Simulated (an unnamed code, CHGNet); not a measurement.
## Equilibrium volume per atom of LaBr3 (P6₃/m, No. 176): levels of theory against measurement

Reference value: 30.98 Å³/atom (measured, temperature not stated, not corrected to a static lattice, from a published cell, temperature and pressure not stated; literature value).

Problem. What do CHGNet 0.3.0, LDA, PBE, PBE-D4, r²SCAN-D4 give, and how far is each from the reference?

Solution. 
```tsv
level (code)	value (Å³/atom)	difference (%)
CHGNet 0.3.0 (CHGNet)	32.39	+4.6
LDA (unnamed code)	29.05	-6.2
PBE (unnamed code)	32.33	+4.4
PBE-D4 (unnamed code)	30.75	-0.7
r²SCAN-D4 (unnamed code)	31.30	+1.0
```

The reference's temperature isn't stated, so close values are not ranked against it. Off by more than 3.8 % (a bound picked here): CHGNet 0.3.0 (+4.6 %), LDA (-6.2 %), PBE (+4.4 %).

The measured value isn't corrected to a static lattice, so vibrations enter the comparison. A static lattice is as a rule a little smaller than the measured one.  Cutoffs and k meshes differ between the levels. The unnamed code's density-functional and Hartree–Fock values are scalar-relativistic unless marked +SOC, with PAW data made under PBE.

Machine-learned potentials (CHGNet 0.3.0) are trained on DFT data, which may include these solids.

Differences are worked out from the printed values.

The unnamed code is a program for electronic structure.
